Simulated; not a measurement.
A periodic model of amorphous silicon nitride (Si30N40):

```yaml
crystal:
  lattice:
    - [9.46117, -0.15676, -0.07764]
    - [-0.15676, 9.47458, -0.24927]
    - [-0.07764, -0.24927, 9.50442]
  atoms:
    - { symbol: Si, position: [0.37260, 0.96568, 0.79477] }
    - { symbol: Si, position: [0.96076, 0.79035, 0.13935] }
    - { symbol: Si, position: [0.87776, 0.56493, 0.26213] }
    - { symbol: Si, position: [0.33790, 0.28375, 0.73948] }
    - { symbol: Si, position: [0.77214, 0.23568, 0.19249] }
    - { symbol: Si, position: [0.13350, 0.82879, 0.89060] }
    - { symbol: Si, position: [0.17461, 0.75122, 0.29377] }
    - { symbol: Si, position: [0.97913, 0.16507, 0.43801] }
    - { symbol: Si, position: [0.20480, 0.52079, 0.76841] }
    - { symbol: Si, position: [0.21018, 0.66268, 0.55512] }
    - { symbol: Si, position: [0.64412, 0.07119, 0.33083] }
    - { symbol: Si, position: [0.43805, 0.99240, 0.08247] }
    - { symbol: Si, position: [0.93362, 0.06145, 0.99000] }
    - { symbol: Si, position: [0.65410, 0.40458, 0.72475] }
    - { symbol: Si, position: [0.15403, 0.99795, 0.57458] }
    - { symbol: Si, position: [0.64444, 0.16003, 0.90144] }
    - { symbol: Si, position: [0.99210, 0.30505, 0.04580] }
    - { symbol: Si, position: [0.44848, 0.18596, 0.53415] }
    - { symbol: Si, position: [0.93818, 0.46286, 0.55393] }
    - { symbol: Si, position: [0.32661, 0.69695, 0.01450] }
    - { symbol: Si, position: [0.49285, 0.67957, 0.75510] }
    - { symbol: Si, position: [0.64682, 0.78682, 0.29443] }
    - { symbol: Si, position: [0.16315, 0.06262, 0.22955] }
    - { symbol: Si, position: [0.42413, 0.26488, 0.23947] }
    - { symbol: Si, position: [0.46933, 0.44245, 0.97786] }
    - { symbol: Si, position: [0.67973, 0.64132, 0.50520] }
    - { symbol: Si, position: [0.21209, 0.37550, 0.47018] }
    - { symbol: Si, position: [0.88085, 0.18761, 0.71803] }
    - { symbol: Si, position: [0.39986, 0.56768, 0.28793] }
    - { symbol: Si, position: [0.63649, 0.95128, 0.61713] }
    - { symbol: N, position: [0.13831, 0.08887, 0.40514] }
    - { symbol: N, position: [0.16697, 0.64842, 0.91852] }
    - { symbol: N, position: [0.31185, 0.38745, 0.88872] }
    - { symbol: N, position: [0.32246, 0.87483, 0.97455] }
    - { symbol: N, position: [0.82468, 0.13122, 0.33274] }
    - { symbol: N, position: [0.51057, 0.86101, 0.71909] }
    - { symbol: N, position: [0.04562, 0.15509, 0.12410] }
    - { symbol: N, position: [0.57169, 0.93070, 0.21595] }
    - { symbol: N, position: [0.97021, 0.21286, 0.88258] }
    - { symbol: N, position: [0.98260, 0.09219, 0.60318] }
    - { symbol: N, position: [0.63205, 0.58387, 0.67337] }
    - { symbol: N, position: [0.79295, 0.72410, 0.20081] }
    - { symbol: N, position: [0.55874, 0.63729, 0.35840] }
    - { symbol: N, position: [0.82426, 0.54689, 0.43826] }
    - { symbol: N, position: [0.47916, 0.62482, 0.93864] }
    - { symbol: N, position: [0.72598, 0.08349, 0.74796] }
    - { symbol: N, position: [0.76587, 0.12132, 0.03933] }
    - { symbol: N, position: [0.62362, 0.35591, 0.90695] }
    - { symbol: N, position: [0.50739, 0.30381, 0.66496] }
    - { symbol: N, position: [0.59842, 0.22365, 0.24639] }
    - { symbol: N, position: [0.03632, 0.64103, 0.21796] }
    - { symbol: N, position: [0.32558, 0.70006, 0.19631] }
    - { symbol: N, position: [0.82524, 0.35666, 0.66341] }
    - { symbol: N, position: [0.02705, 0.34592, 0.43741] }
    - { symbol: N, position: [0.70443, 0.82704, 0.49167] }
    - { symbol: N, position: [0.06411, 0.58105, 0.63910] }
    - { symbol: N, position: [0.32653, 0.10290, 0.65221] }
    - { symbol: N, position: [0.96873, 0.87972, 0.96700] }
    - { symbol: N, position: [0.36255, 0.28342, 0.40914] }
    - { symbol: N, position: [0.10782, 0.88964, 0.20220] }
    - { symbol: N, position: [0.33378, 0.10818, 0.17719] }
    - { symbol: N, position: [0.87049, 0.39467, 0.15561] }
    - { symbol: N, position: [0.56790, 0.06299, 0.49129] }
    - { symbol: N, position: [0.18713, 0.92189, 0.75070] }
    - { symbol: N, position: [0.32835, 0.63584, 0.68998] }
    - { symbol: N, position: [0.26192, 0.54428, 0.41061] }
    - { symbol: N, position: [0.48433, 0.07406, 0.92677] }
    - { symbol: N, position: [0.18783, 0.81869, 0.47417] }
    - { symbol: N, position: [0.21405, 0.36573, 0.64973] }
    - { symbol: N, position: [0.42417, 0.42587, 0.16061] }
```

Methods: PBE, scalar-relativistic without spin-orbit coupling; r2SCAN, scalar-relativistic without spin-orbit coupling; HSE06, scalar-relativistic without spin-orbit coupling. Neutral PBE cell, which sets geometry, pressure and energy: sampling: a 2×2×2 Γ-centred mesh; Fermi-Dirac width 0.02 eV; no spin polarisation. Exact exchange is cut at the faces of this 9 Å cell, which leaves hybrid gaps a finite-size error.

It comes from a melt-quench run on a machine-learned potential (CHGNet), relaxed afterwards by DFT. N atoms were pushed apart under 1.9 Å during the dynamics, to hinder bonds among them. The hot cell started wider than the set density and was brought back towards it in steps. It is the lowest in DFT energy of 2 quenches. It is a model cell: composition and starting density were chosen by hand, and all elements were melted together. No dispersion term was used. A short ab initio anneal came between quench and relaxation. Its density started from a set value of 2.74 and ended at 2.74 g/cm³. The simulated quench (nominally 150 K/ps over its main leg) is rapid and tends to freeze in more defects than a deposited or slowly cooled glass has. One small periodic cell is one sample of the glass; other quenches scatter about these values. The volume was held where the preparation left it and the shape relaxed.

Question: Give the pressure, the energy against reference phases and the spacing of the highest filled and lowest empty levels.

Answer: 
The pressure on a 2×2×2 Γ-centred mesh is -56.4 kbar. The largest force and stress component on that mesh (the relaxation ran on the zone centre alone) comes out as 0.07 eV/Å and 5.7 GPa. The energy relative to beta Si3N4 (lowest mix at this level among the phases computed, not always the ambient ones) comes out as 0.349 eV/atom and the gap between localised states on a 2×2×2 Γ-centred mesh (PBE) comes out as 0.71 eV. The gap between localised states at the zone centre (PBE) is 0.71 eV and the gap between localised states at the zone centre (r2SCAN) comes out as 0.92 eV. The gap between localised states at the zone centre (HSE06) is 1.75 eV and the distance between the nearest levels spread over more than a fifth of the atoms or a third of the atoms of their main element (six at least) (PBE, zone centre) is 3.09 eV.

Question: At PBE and the zone centre, how localised are the states just below and above the Fermi level (participation number: the atoms over which a state spreads)?

Answer: The highest filled state is spread over 11.6 atoms' worth, largest on N31, with weights by element (charge in smoothed Voronoi cells) N 0.90, Si 0.10. The lowest empty state is spread over 4.0 atoms' worth, largest on Si17, with weights by element (charge in smoothed Voronoi cells) Si 0.56, N 0.44.

At PBE the levels at both edges of the gap are localised (band-tail or defect states), and the nearest spread-out levels lie 3.1 eV apart at the zone centre.

Neighbours within Si-Si 2.60 Å, Si-N 2.16 Å, N-N 1.70 Å count as bonded. Two cations that share two anions don't count as bonded, nor two that share one unless they lie closer than Si-Si 2.38 Å.

Added carriers, by PBE, scalar-relativistic without spin-orbit coupling on the zone centre alone. Charged cells keep the cell fixed and stand in a uniform background, with no image correction, at a width of 0.01 eV; where the count is odd the moment is locked at 1 μB, unless the neutral cell bore moments. Each starts from the undistorted neutral geometry alone. PBE's self-interaction favours spread-out carriers, so it can miss traps that a hybrid finds.

Question: What happens at PBE when the cell takes an extra electron and the atoms relax?

Answer: Relaxation lowers the charged cell by 0.59 eV. The largest moves are Si17 0.21 Å, Si13 0.06 Å, N39 0.05 Å, N33 0.05 Å. The level that holds the added charge spreads over 5.4 atoms' worth, most on Si17 (weight 0.40): a localised (trapped) carrier, which neighbours of that atom can share. No bond crosses its cut-off with a change of over 0.15 Å. Made neutral again at that geometry, the cell lies +0.29 eV from the neutral start (a closed shell was imposed there, with levels 0.14 eV apart, so this is an upper bound).

Question: What happens at PBE when the cell takes a hole and the atoms relax?

Answer: Relaxation lowers the charged cell by 0.13 eV. The largest moves are N59 0.11 Å, N60 0.10 Å, Si23 0.08 Å, Si15 0.06 Å. The level that was emptied spreads over 6.9 atoms' worth, most on N31 (weight 0.32): a partly localised carrier. No bond crosses its cut-off with a change of over 0.15 Å. Made neutral again at that geometry, the cell lies +0.33 eV from the neutral start (a closed shell was imposed there, with levels 0.14 eV apart, so this is an upper bound).
